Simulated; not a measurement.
# By hand: surface energy of the TiB2(0001) slab, the mean of its two faces

Consider the surface energy of the TiB2(0001) slab, the mean of its two faces. Reaction: 6 TiB2 (P6/mmm) → cell A.

A: a slab of TiB2 (P6/mmm) cut along (0001), 18 atoms, hexagonal cell of 3.03 Å (8.0 Å²), symmetry P6mm within 0.02 Å, 17.6 Å thick under 16 Å of vacuum, in-plane vectors held at the crystal's; planes from bottom to top: (Ti | B2) × 6, its two faces unlike (dipole correction applied); all atoms within 0.5 Å of the crystal's sites, in a cell too small to show a reconstruction; spin state with PBE: net moment 1.0 μB a cell.

Setting: static, neutral cells (PAW) whose structures rest at the PBE level. The program runs with its default PAW set. Other levels take these structures. The lattices are those relaxed with PBE, so at other levels the solids can be strained, which adds to the spread. A dispersion term (D3(BJ), or D4 for r2SCAN) was computed beside these levels and is taken off wherever the name lacks it. No search over spin orders was made beyond those shown.

Total energies of the cells in eV, at zero smearing width. They compare only within one column; the weights balance every element.

| cell | atoms | weight | PBE | RPBE |
|---|---|---|---|---|
| A: TiB2(0001) slab | 18 | +1 | -16884.04240 | -16923.03897 |
| TiB2 (P6/mmm) | 3 | −6 | -2814.69392 | -2821.15321 |

PBE: (-16884.04240) − 6 × (-2814.69392) = 4.1211 eV; dividing by 2 × 7.961 Å² and converting at 16.022 J/m² per eV/Å² gives 4.15 J/m².

RPBE: (-16923.03897) − 6 × (-2821.15321) = 3.8803 eV; dividing by 2 × 7.961 Å² and converting at 16.022 J/m² per eV/Å² gives 3.90 J/m².
